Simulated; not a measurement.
## Amorphous C52W6

A CHGNet melt-quench gave the starting glass, which DFT then relaxed. The hot cell started wider than the set density and was brought back towards it in steps. It is the lowest in DFT energy of 2 quenches. It is a model cell: composition and starting density were chosen by hand, and all elements were melted together. No dispersion term was used.

All values below come from PBE, scalar-relativistic without spin-orbit coupling (plane waves to 420 eV, PAW). Geometry, pressure, stress and energy are those of the PBE run. Its sampling: a 2×2×2 Γ-centred mesh; Fermi-Dirac width 0.05 eV; no spin polarisation. The levels at the Fermi energy are partly filled. A closed spacing in one fast-quenched cell at PBE doesn't show the material to be a metal.

* **Number of atoms in the cell**: 58
* **Density (held, not predicted)**: 4.20 g/cm³
* **Volume per atom**: 11.78 Å³
* **Pressure on a 2×2×2 Γ-centred mesh**: -3.08 GPa
* **Largest force and stress component on that mesh (the relaxation ran on one k-point at (1/4, 1/4, 1/4))**: 0.36 eV/Å and 4.6 GPa
* **Gap on a 2×2×2 Γ-centred mesh (PBE)**: within the smearing (under twice its width)

Neighbours within C-C 1.72 Å, C-W 2.86 Å, W-W 3.58 Å count as bonded.

The mean coordination of C is 3.37 (3 with 2, 28 with 3, 20 with 4, 1 with 5). The mean coordination of W is 8.83 (1 with 7, 2 with 8, 1 with 9, 1 with 10, 1 with 11), the mean C-C bond is 1.437 Å (spread 0.051 Å, 65 counted) and the mean C-W bond is 2.312 Å (spread 0.263 Å, 45 counted).

Its density started from a set value of 4.20 g/cm³. Cooling (nominally 660 K/ps over its main leg) ran many orders faster than in experiment, which tends to leave more defects and strain. A cell of this size samples the disorder only roughly. The volume was held where the preparation left it, at a PBE pressure of -3.1 GPa (tension). Stress components on the final sampling reach 4.6 GPa. On a 2×2×2 Γ-centred mesh force components of up to 0.36 eV/Å stay, since the relaxation ran on one k-point at (1/4, 1/4, 1/4).
